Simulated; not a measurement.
Level of theory: PBE (plane waves to 420 eV, PAW).

Plane-averaged electrostatic potential energy along the normal, in eV from the highest filled level, for the (210) surface of germanium, Cl on a one-bond Ge at depth 0.6 Å, H on the other 3 dangling bonds (bottom of the slab: built like the top, H on every dangling bond, free):

```json
[
 {"z (Å)": "4.13", "V (eV)": "4.57"},
 {"z (Å)": "4.42", "V (eV)": "4.57"},
 {"z (Å)": "4.72", "V (eV)": "4.57"},
 {"z (Å)": "5.01", "V (eV)": "4.57"},
 {"z (Å)": "5.31", "V (eV)": "4.57"},
 {"z (Å)": "5.60", "V (eV)": "4.57"},
 {"z (Å)": "5.90", "V (eV)": "4.57"},
 {"z (Å)": "6.19", "V (eV)": "4.57"},
 {"z (Å)": "6.49", "V (eV)": "4.57"},
 {"z (Å)": "6.78", "V (eV)": "4.56"},
 {"z (Å)": "7.08", "V (eV)": "4.55"},
 {"z (Å)": "7.38", "V (eV)": "4.51"},
 {"z (Å)": "7.67", "V (eV)": "4.42"},
 {"z (Å)": "7.96", "V (eV)": "4.20"},
 {"z (Å)": "8.26", "V (eV)": "3.62"},
 {"z (Å)": "8.55", "V (eV)": "2.33"},
 {"z (Å)": "8.85", "V (eV)": "0.95"},
 {"z (Å)": "9.14", "V (eV)": "0.10"},
 {"z (Å)": "9.44", "V (eV)": "-1.00"},
 {"z (Å)": "9.73", "V (eV)": "-2.30"},
 {"z (Å)": "10.03", "V (eV)": "-2.63"},
 {"z (Å)": "10.32", "V (eV)": "-2.93"},
 {"z (Å)": "10.62", "V (eV)": "-3.13"},
 {"z (Å)": "10.91", "V (eV)": "-3.44"},
 {"z (Å)": "11.21", "V (eV)": "-3.39"},
 {"z (Å)": "11.50", "V (eV)": "-3.54"},
 {"z (Å)": "11.80", "V (eV)": "-3.37"},
 {"z (Å)": "12.09", "V (eV)": "-3.46"},
 {"z (Å)": "12.39", "V (eV)": "-3.35"},
 {"z (Å)": "12.68", "V (eV)": "-3.43"},
 {"z (Å)": "12.98", "V (eV)": "-3.35"},
 {"z (Å)": "13.27", "V (eV)": "-3.34"},
 {"z (Å)": "13.57", "V (eV)": "-3.32"},
 {"z (Å)": "13.86", "V (eV)": "-3.27"},
 {"z (Å)": "14.16", "V (eV)": "-3.34"},
 {"z (Å)": "14.46", "V (eV)": "-3.24"},
 {"z (Å)": "14.75", "V (eV)": "-3.36"},
 {"z (Å)": "15.04", "V (eV)": "-3.24"},
 {"z (Å)": "15.34", "V (eV)": "-3.39"},
 {"z (Å)": "15.63", "V (eV)": "-3.28"},
 {"z (Å)": "15.93", "V (eV)": "-3.42"},
 {"z (Å)": "16.22", "V (eV)": "-3.31"},
 {"z (Å)": "16.52", "V (eV)": "-3.36"},
 {"z (Å)": "16.81", "V (eV)": "-3.29"},
 {"z (Å)": "17.11", "V (eV)": "-3.29"},
 {"z (Å)": "17.40", "V (eV)": "-3.37"},
 {"z (Å)": "17.70", "V (eV)": "-3.50"},
 {"z (Å)": "17.99", "V (eV)": "-3.66"},
 {"z (Å)": "18.29", "V (eV)": "-3.59"},
 {"z (Å)": "18.58", "V (eV)": "-3.52"},
 {"z (Å)": "18.88", "V (eV)": "-2.98"},
 {"z (Å)": "19.18", "V (eV)": "-2.62"},
 {"z (Å)": "19.47", "V (eV)": "-2.27"},
 {"z (Å)": "19.77", "V (eV)": "-1.81"},
 {"z (Å)": "20.06", "V (eV)": "-0.56"},
 {"z (Å)": "20.36", "V (eV)": "-0.46"},
 {"z (Å)": "20.65", "V (eV)": "-0.42"},
 {"z (Å)": "20.95", "V (eV)": "0.32"},
 {"z (Å)": "21.24", "V (eV)": "1.78"},
 {"z (Å)": "21.54", "V (eV)": "3.47"},
 {"z (Å)": "21.83", "V (eV)": "4.64"},
 {"z (Å)": "22.12", "V (eV)": "5.07"},
 {"z (Å)": "22.42", "V (eV)": "5.23"},
 {"z (Å)": "22.71", "V (eV)": "5.28"},
 {"z (Å)": "23.01", "V (eV)": "5.31"},
 {"z (Å)": "23.30", "V (eV)": "5.31"},
 {"z (Å)": "23.60", "V (eV)": "5.32"},
 {"z (Å)": "23.89", "V (eV)": "5.32"},
 {"z (Å)": "24.19", "V (eV)": "5.32"},
 {"z (Å)": "24.48", "V (eV)": "5.32"},
 {"z (Å)": "24.78", "V (eV)": "5.32"},
 {"z (Å)": "25.07", "V (eV)": "5.32"},
 {"z (Å)": "25.37", "V (eV)": "5.32"}
]
```

Model: 25-atom slab, 13.0 Å thick at the start with caps and adatoms (thin: gaps and levels are the slab's own), 6x5x1 mesh, Fermi-Dirac 0.025 eV, dipole correction, 3 atoms held, the rest relaxed; no symmetry held; no spin, no spin-orbit, no U. In PBE it is, or lies within 0.01 eV a 1x1 cell of, the lowest of the 2 structures of its composition computed so far; larger cells were not tried.

Task: The surface cell has an area of 37.09 Å². What dipole along the normal does the step between the two vacuum levels imply?

Result: the top vacuum level lies 0.75 eV above the bottom one; p = −ε₀ A ΔV (ε₀ = 0.005526 e/(V·Å)) gives -0.15 e·Å a cell.
